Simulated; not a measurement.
A calculation on TiGe2 (Fddd, No. 70, 6 atoms in the cell; start mp-567889) returned equilibrium volume per atom 15.65 Å³/atom, formation enthalpy -0.511 eV/atom.

Problem. Which level of theory produced these numbers?
(A) PBE-D4
(B) LDA
(C) r²SCAN-D4
(D) r²SCAN

Solution. A, PBE-D4

The others give: r²SCAN-D4 15.66 Å³/atom, -0.429 eV/atom; LDA 15.08 Å³/atom, -0.532 eV/atom; r²SCAN 15.82 Å³/atom, -0.399 eV/atom.

Unless a cell is named, each level is at its own relaxed cell (LDA 15.08, PBE-D4 15.65, r²SCAN 15.82, r²SCAN-D4 15.66 Å³/atom).

The crystal itself was run without spin with r²SCAN-D4, LDA, r²SCAN, PBE-D4; a magnetic state was not tried in these runs.

Caveats: the relaxation could not lower the start's symmetry, so the cell can be a saddle point above a distorted one (r²SCAN-D4, LDA, r²SCAN, PBE-D4). The program's density-functional and Hartree–Fock values are scalar-relativistic unless marked +SOC, with PAW data made under PBE.

A start named mp-… is a Materials Project structure, which need not be a measured phase.
